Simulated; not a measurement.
Step 2 of the relaxation of O interstitial in beta Ga2O3, charge −1: positions (Å) and forces (eV/Å). These are PBE, PAW (plane waves to 420 eV) values and carry that method's errors. 2×2×2 shifted k-points, spin-polarised from a moment of 1 μB. The relaxation began from the geometry relaxed at the charge before, with small random moves. Other starts of this defect can end lower.

```
121
Lattice="12.4550 0.0000 0.0019 0.0000 9.2503 0.0000 -2.7845 0.0000 11.4200" Properties=species:S:1:pos:R:3:forces:R:3 pbc="T T T"
Ga    -0.0384    -0.0114     4.5137   -0.0367   -0.0658   -0.0124
Ga     1.4843     1.5242     1.8395   -0.0713   -0.8463    0.5292
Ga     3.2874     0.0025     3.8948   -0.0038   -0.1607    0.0902
Ga     4.7521     1.6431     1.1621    0.1422   -1.3680    0.7046
Ga     6.2299     1.5453     4.5280   -0.0681    0.0299    0.1132
Ga     7.6968     0.0123     1.8008    0.0373   -0.0617    0.0195
Ga     9.5010     1.5457     3.9099    0.0470   -0.0396    0.0737
Ga    10.9768    -0.0247     1.1713   -0.0834   -0.1649   -0.0338
O     -1.0199     1.5452     4.2829    0.0209    0.0976   -0.0135
O      1.8769     0.0172     0.5974    0.0617    0.1075    0.5805
O      1.3289    -0.0417     3.2172    0.0887    0.1449   -0.1256
O      3.3818     1.5006     2.5640    0.1906    0.1120   -0.3960
O      2.9290     1.5247     5.1071   -0.0314   -0.0213    0.0486
O      5.7753     0.0244     1.5129   -0.1698    0.2060   -0.0756
O      5.2274     0.0030     4.2633   -0.0219   -0.0044    0.0075
O      8.1231     1.5177     0.6056   -0.0278    0.0914   -0.0398
O      7.6047     1.5297     3.2392    0.0378    0.0560   -0.1230
O      9.6371    -0.0186     2.4946   -0.0468    0.0504   -0.0227
O      9.1688     0.0017     5.0928   -0.0103    0.0500   -0.0419
O     11.9722     1.4610     1.5900    0.2051    0.4419   -0.1309
Ga    -1.3663    -0.0153    10.2470    0.1135    0.0809   -0.6078
Ga     0.2114     1.4962     7.5143   -0.2778   -0.0043   -0.1721
Ga     2.0321    -0.0498     9.4891   -0.1284   -0.5039   -0.2147
Ga     3.4499     1.5405     6.8836   -0.0427   -0.1273    0.0415
Ga     4.8174     1.5509    10.2339    0.0930   -0.0732   -0.0311
Ga     6.4083     0.0027     7.4892   -0.0083    0.0154   -0.0381
Ga     8.1400     1.5445     9.6229   -0.0408   -0.0298   -0.0600
Ga     9.6841     0.0207     6.8724   -0.0496   -0.1255    0.0053
O     -2.3630     1.5278     9.9201    0.0157   -0.0070    0.0952
O      0.4471    -0.0322     6.2898    0.0133    0.0424    0.0963
O     -0.0231    -0.0312     8.8957   -0.0129    0.0285    0.1695
O      2.0501     1.4145     8.1095    0.3263    0.0872    0.0189
O      1.8547     1.2939    10.7260   -0.0402    0.5308    0.2295
O      4.4819    -0.0038     7.1303   -0.0663    0.0762   -0.0244
O      3.9773    -0.0486     9.8377   -0.0333    0.1523    0.0330
O      6.7372     1.5481     6.3228   -0.0173    0.0222   -0.0011
O      6.2284     1.5666     8.9285   -0.0485   -0.0121    0.1262
O      8.3224     0.0204     8.1903   -0.0224    0.0019    0.0138
O      7.7839    -0.0066    10.7824   -0.0005    0.0269   -0.0217
O     10.6898     1.5486     7.1785    0.1206    0.0311    0.0721
Ga    -0.0235     3.0838     4.6079   -0.0815   -0.0813   -0.0487
Ga     1.5003     4.6814     1.8654   -0.4333    0.1069    0.1114
Ga     3.2254     3.0595     3.9482    0.3897    0.2467    0.2905
Ga     4.7195     4.5374     1.1355    0.5192    1.0589    0.9662
Ga     6.2252     4.6172     4.5297   -0.0198   -0.0409    0.1107
Ga     7.8042     3.0821     1.7567    0.1535    0.0117    0.0286
Ga     9.5015     4.6213     3.9035    0.0187   -0.0097    0.1026
Ga    11.1559     3.0860     1.1892   -0.5401   -0.0913    0.1315
O     -1.0230     4.6143     4.2867    0.0520    0.0280   -0.0354
O      1.3394     3.0622     0.7146    0.9566    0.5464   -0.3693
O      1.3448     3.0837     3.3064   -0.2079    0.0284   -0.3002
O      3.3780     4.6746     2.5498    0.2183   -0.1660   -0.2925
O      2.9307     4.6313     5.1042   -0.0107   -0.0749   -0.1833
O      5.9002     3.0779     1.5718   -0.1091    0.2878   -0.1178
O      5.2088     3.0810     4.2597   -0.0962   -0.0334   -0.0259
O      8.1212     4.6428     0.6011   -0.0473   -0.0461    0.0269
O      7.6043     4.6330     3.2396   -0.0088   -0.0649   -0.1270
O      9.6948     3.0817     2.4771    0.0178    0.0068   -0.0886
O      9.1654     3.0825     5.0947    0.0397   -0.0025    0.0137
O     11.9712     4.7028     1.5780    0.4057   -0.3071   -0.0548
Ga    -1.3914     3.0764    10.2466   -0.5935    0.0428   -0.0962
Ga     0.1898     4.6568     7.5147    0.0947    0.0234   -0.0703
Ga     1.7486     3.0985    10.0756    0.3611   -0.3269   -1.4557
Ga     3.4348     4.6268     6.8808    0.2955    0.0699   -0.1453
Ga     4.8047     4.6176    10.2316    0.2119    0.1280   -0.0071
Ga     6.3835     3.0825     7.5103   -0.0140    0.0012   -0.0829
Ga     8.1333     4.6216     9.6333   -0.0172    0.0189   -0.1157
Ga     9.6808     3.0771     6.8860   -0.0749    0.0360   -0.1125
O     -2.3590     4.6425     9.9378   -0.1223   -0.3309    0.0439
O      0.4782     3.0787     6.3882    0.0480    0.0420    0.0824
O      0.0374     3.0973     9.0494    0.3894   -0.0248    0.0840
O      2.0760     4.7573     8.1050   -0.3490   -0.0796    0.2153
O      1.8717     4.8716    10.7097   -0.1491   -0.2144    0.2596
O      4.4360     3.0836     7.1923   -0.0143    0.0106   -0.0229
O      3.8029     3.0845     9.9726   -0.1578   -0.0969   -0.0057
O      6.7352     4.6124     6.3249   -0.0058    0.0067   -0.0258
O      6.2240     4.6041     8.9291   -0.0290   -0.0264    0.1313
O      8.3135     3.0813     8.1977    0.0310    0.0208    0.0744
O      7.8540     3.0824    10.8169    0.0567   -0.0036    0.1005
O     10.6791     4.6147     7.1790    0.0856    0.0021    0.0811
Ga    -0.0428     6.1759     4.5171   -0.0597    0.0011    0.1521
Ga     1.5202     7.7041     1.7792   -0.0172    0.2294    0.0228
Ga     3.2896     6.1587     3.8942    0.0894    0.1183    0.2085
Ga     4.8333     7.7086     1.1235   -0.0212    0.0421    0.0306
Ga     6.2158     7.7080     4.5463   -0.0131   -0.0248   -0.0189
Ga     7.6907     6.1490     1.8050    0.0519    0.0620   -0.0553
Ga     9.4660     7.7072     3.9100    0.0803    0.0075    0.0521
Ga    10.9761     6.1921     1.1666   -0.0905    0.1472    0.0014
O     -1.0419     7.7050     4.2067   -0.0276    0.0325   -0.0135
O      1.8786     6.1636     0.6126   -0.0023   -0.2507   -0.0627
O      1.3277     6.2016     3.2274    0.0844   -0.0856   -0.1179
O      3.4392     7.7090     2.4504   -0.0180   -0.0073   -0.0489
O      2.9505     7.7057     5.0535    0.0347   -0.0073   -0.0174
O      5.7688     6.1399     1.5096   -0.1562   -0.2369   -0.0905
O      5.2313     6.1596     4.2606   -0.0782    0.0475   -0.0047
O      8.0908     7.7105     0.6465    0.0129   -0.0433    0.0600
O      7.5643     7.7067     3.2315    0.0311   -0.0007   -0.0349
O      9.6339     6.1796     2.4919   -0.0068   -0.0323   -0.0462
O      9.1649     6.1612     5.0872    0.0025   -0.0391    0.0178
O     12.0207     7.7083     1.4348    0.0283   -0.0184    0.0001
Ga    -1.3449     6.1544    10.2138   -0.0833    0.4390    0.1944
Ga     0.1161     7.7061     7.4797   -0.0237    0.0510   -0.0227
Ga     2.0455     6.2253     9.4872   -0.0907    0.4816   -0.2891
Ga     3.4931     7.7065     6.8245    0.0559    0.0078   -0.0726
Ga     4.9703     7.7135    10.2518    0.1138   -0.0115   -0.0436
Ga     6.4038     6.1579     7.4961   -0.0586   -0.0168   -0.0792
Ga     8.1707     7.7072     9.5993    0.0200    0.0201    0.0044
Ga     9.6705     6.1469     6.8707   -0.0168    0.0392   -0.0453
O     -2.3684     7.7047     9.9569    0.0647   -0.2149    0.0030
O      0.4436     6.1934     6.3012   -0.0064   -0.1070   -0.0545
O     -0.0189     6.1848     8.8999    0.2025   -0.0197   -0.0588
O      2.0994     7.7102     8.0999   -0.0539   -0.0012    0.2275
O      1.6343     7.7080    10.7287    0.0302    0.0088   -0.1610
O      4.4789     6.1676     7.1270   -0.0138   -0.0739   -0.0210
O      3.9835     6.2232     9.8410   -0.0327   -0.0947    0.0160
O      6.7537     7.7046     6.3215    0.0180    0.0050    0.0195
O      6.2934     7.7108     8.8975   -0.0404    0.0085    0.0841
O      8.3173     6.1453     8.1926   -0.0011   -0.0211    0.0282
O      7.7760     6.1738    10.7801   -0.0006   -0.0193    0.0094
O     10.6319     7.7033     7.1705    0.0009    0.0263    0.0079
O      3.6679     3.0758     0.4479   -1.4277   -0.0188    0.2658
```

The cell's energy here lies 0.68 eV above the relaxed end, reached after 15 steps.
